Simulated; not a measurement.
# (Li,Ag)Br: AgLiBr2

A 16-atom cell of (Li,Ag)Br started in the rock salt structure, site fractions Li 0.500, Ag 0.500, short-range order -0.17 among the nearest mixed sites of the first mixed sublattice (0 is random, a negative value favours unlike neighbours), space group Imma at the end, an ordered arrangement that its symmetry holds.

Level of theory: PBE (plane waves to 420 eV, PAW). Spin–orbit coupling is left out; PBE gaps are too small against experiment. Its k-point mesh 4×4×4, Fermi–Dirac width 0.01 eV.

The volume per atom is 23.49 Å³. The Ag–Br bonds (within 1.22 times the sum of covalent radii) comes out as 2.892 Å on average, from 2.865 to 2.922 (24). The Br–Li bonds (within 1.22 times the sum of covalent radii) comes out as 2.837 Å on average, from 2.807 to 2.865 (24) and the PBE gap over the mesh and listed points off it is 1.16 eV.

```xyz
16
Lattice="-0.0020 5.7274 5.7281 5.7261 0.0000 5.7261 5.7281 5.7274 -0.0020" Properties=species:S:1:pos:R:3 pbc="T T T"
Ag     0.0000     0.0000     0.0000
Li     2.8640     2.8637    -0.0010
Li     2.8630     0.0000     2.8630
Ag     5.7271     2.8637     2.8621
Li    -0.0010     2.8637     2.8640
Li     2.8630     5.7274     2.8630
Ag     2.8621     2.8637     5.7271
Ag     5.7261     5.7274     5.7261
Br     2.8059     2.8637     2.8059
Br     5.7271     5.7822     2.8621
Br     5.7805     2.8637     5.7805
Br     8.5901     5.6726     5.7251
Br     2.8621     5.7822     5.7271
Br     5.6717     8.5911     5.6717
Br     5.7251     5.6726     8.5901
Br     8.6463     8.5911     8.6463
```
